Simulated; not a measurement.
Strongest site found for Cl on several surfaces, against ½ Cl2(g).

Host crystals: rock-salt TiC, a metal or without a clear band gap; hexagonal WC, a metal or without a clear band gap (PBE).

The numbers are results of PBE (plane waves to 420 eV, PAW), not measurements.

Counted are starts at which the adsorbate stayed whole and on top. Thin slabs; no dispersion, zero-point or thermal terms; negative values mean binding.

```tsv
surface, area an adsorbate	bonded to	E_ads (eV)	shortest bond to the host (Å)
hcp Co, ferromagnetic (0001), 5 Å²	Co	?	2.30
hexagonal WC (0001) (W on top), 7 Å²	3 W	?	2.54
bcc Mo (110), 28 Å²	3 Mo	-2.83	2.50
fcc Pd (111), 27 Å²	3 Pd	?	2.44
hexagonal WC (0001) (W on top), 15 Å²	3 W	-2.38	2.49
fcc Al (111), 28 Å²	Al	-2.04	?
fcc Cu (111), 6 Å²	Cu	0.49	2.37
rock-salt TiC (100) (C + Ti on top), 19 Å²	Ti	-0.61	2.30
```

### Question
Fill in the missing entries.

### Answer

- hcp Co, ferromagnetic (0001), 5 Å², E_ads (eV): 0.62
- hexagonal WC (0001) (W on top), 7 Å², E_ads (eV): -1.58
- fcc Pd (111), 27 Å², E_ads (eV): -1.65
- fcc Al (111), 28 Å², shortest bond to the host (Å): 2.18
